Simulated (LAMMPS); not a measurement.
Symmetric tilt boundaries about [1-10] in SiC (zinc blende) at 0 K, each the lowest of many starting structures.

Model: classical force field (static), pair style edip/multi, file SiC.edip (LAMMPS).

| rotation (°) | energy | Σ | excess volume | plane |
|---|---|---|---|---|
| 38.9 | 2.07 J/m² | 9 | 0.25 Å | (114) |
| 130 | 1.68 J/m² | 11 | 0.37 Å | (332) |
| 141 | 1.22 J/m² | 9 | 0.19 Å | (221) |

Caution: the lowest energy was reached by under three starts, so a lower structure may have been missed.

Caution: in zinc blende a boundary also has a polarity, which the axes of the two grains fix.
